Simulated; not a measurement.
Start of a relaxation of ZnGe(P,As)2 alloy cell Zn2As3Ge2P (chalcopyrite start), prepared with a machine-learned potential:

```xyz
16
Lattice="5.7029 0.0000 0.0012 0.0000 5.7017 0.0012 0.0023 0.0023 11.2506" Properties=species:S:1:pos:R:3 pbc="T T T"
Zn     0.0470     0.0545     0.0761
Zn     2.8055     2.9080     5.5499
Zn     0.0956     2.8499     2.8142
Zn     2.8560    -0.0008     8.4386
Ge     0.0457    -0.0575     5.5440
Ge     2.8059     2.7914     0.0829
Ge     2.7555     0.0010     2.8124
Ge    -0.0047     2.8492     8.4395
As     1.4405     1.4203     6.9951
As     4.2696     4.2760     1.4418
As     4.2739     1.4191     9.8835
P      1.4267     4.2984     4.1743
P      1.4411     1.4213     1.4531
As     4.2772     4.2821     6.9952
As     4.2691     1.4312     4.1853
As     1.4290     4.2822     9.8823
```

These are PBE (plane waves to 420 eV, PAW) values and carry that method's errors. Scalar-relativistic, without spin–orbit coupling. Its k-point mesh 4×4×2, Fermi–Dirac width 0.01 eV.

Held fixed: nothing of the cell; free forces relaxed under 0.03 eV/Å.

Question: What does it relax into, and how much energy is released?

Answer: The energy falls by 0.045 eV, and the end has space group P1.

```xyz
16
Lattice="5.6867 -0.0002 0.0070 -0.0002 5.6828 0.0061 0.0138 0.0121 11.2209" Properties=species:S:1:pos:R:3 pbc="T T T"
Zn     0.0488     0.0412     0.0886
Zn     2.7878     2.9138     5.5300
Zn     0.1044     2.8507     2.8081
Zn     2.8517    -0.0130     8.4189
Ge     0.0169    -0.0130     5.5690
Ge     2.8252     2.7930     0.0467
Ge     2.8026     0.0131     2.8091
Ge    -0.0118     2.8292     8.4188
As     1.4426     1.4292     6.9879
As     4.2516     4.2504     1.4407
As     4.2778     1.3874     9.8551
P      1.4114     4.3262     4.1810
P      1.4535     1.4236     1.4369
As     4.2656     4.2542     6.9917
As     4.2700     1.4434     4.1882
As     1.4176     4.2508     9.8549
```
